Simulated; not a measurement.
# A computed series for AlCo: thickness series

Base system: AlCo in the CsCl type structure (space group Pm-3m, No. 221; a = 2.852 Å; non-magnetic). Axes: x, y, z lie along the cube axes.

Free-standing slabs (2 atom(s) a layer) normal to [110] with 15 Å of vacuum; in-plane cell held at bulk.

All numbers come from PBE, PAW, 420 eV (scalar-relativistic without spin-orbit coupling).

Candidates:
(a) 7 layers
(b) 5 layers
(c) 3 layers

Base values:

```
Quantity                           Result
-----------------------------  ----------
Shortest interatomic distance  4.668 bohr
```

Problem. Order them by shortest interatomic distance, highest first.

Solution. (c) 3 layers (4.551 bohr), (b) 5 layers (4.536 bohr), (a) 7 layers (4.529 bohr)

No phonon test of stability was made. Seeded moments were not kept for the base. All final runs are without spin polarisation.
